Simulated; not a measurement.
The reference is FeSi2 (space group P4/mmm, No. 123; not spin-polarised; relaxed with 0.1 eV smearing).

```yaml
crystal:
  lattice:
    - [2.67739, 0.00000, 0.00000]
    - [0.00000, 2.67739, 0.00000]
    - [0.00000, 0.00000, 5.10624]
  atoms:
    - { symbol: Fe, position: [0.00000, 0.00000, 0.00000] }
    - { symbol: Si, position: [0.50000, 0.50000, 0.72822] }
    - { symbol: Si, position: [0.50000, 0.50000, 0.27178] }
```

Cartesian axes are those of the cell as printed.

Calculations: PBEsol/PAW, spin-orbit coupling left out.

Base values:

```
Item        Value
--------  -------
Pressure  0.0 GPa
```

One thing is altered: tensor shear ε_xz = +0.81 % (engineering shear γ = 0.0162); the atoms relax in the strained cell.

Task: Predict the new energy relative to the base and pressure.

Result: The energy increases by 1.2 meV/atom; the pressure (mean of the normal stresses, compression positive) is still 0.0 GPa.

Stability against distortions was not tested. Seeded moments were not kept for the base. The final runs are not spin-polarised.
